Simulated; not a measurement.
The parent structure is NaNbO3 in the cubic perovskite structure (space group Pm-3m, No. 221; a = 3.948 Å; a model cell).

The values are results of r2SCAN (PAW, no spin-orbit coupling), not measurements.

Carriers are added at fixed cell with a uniform background; the Fermi–Dirac width is that of 300 K.

One change was made to it. Results:

```json
[
 {"quantity": "gap between the host's bands", "base": "2.09 eV", "after": "2.15 eV"},
 {"quantity": "Fermi level relative to the doped band's edge (positive inside the band; to 0.05 eV)", "base": "–", "after": "+0.05 eV"},
 {"quantity": "gap character", "base": "indirect, R → Γ", "after": "indirect, R → Γ"}
]
```

**Question.** Which of these changes matches the shifts?
(A) electrons 2.0×10^21 cm⁻³
(B) electrons 1.0×10^22 cm⁻³
(C) holes 2.0×10^21 cm⁻³
(D) electrons 5.0×10^21 cm⁻³

**Answer.** C, holes 2.0×10^21 cm⁻³. For comparison, the gap between the host's bands in the other runs: electrons 5.0×10^21 cm⁻³ gives 2.39 eV; electrons 1.0×10^22 cm⁻³ gives 2.68 eV; electrons 2.0×10^21 cm⁻³ gives 2.21 eV.

Charged cell with a jellium background: band edges are those of the host's band count, energies are not comparable with the neutral cell, and many-body gap narrowing is missing. Whether these cells are dynamically stable was not tested. Many cubic perovskites are stable only at high temperature; tilts and polar distortions were not tested.
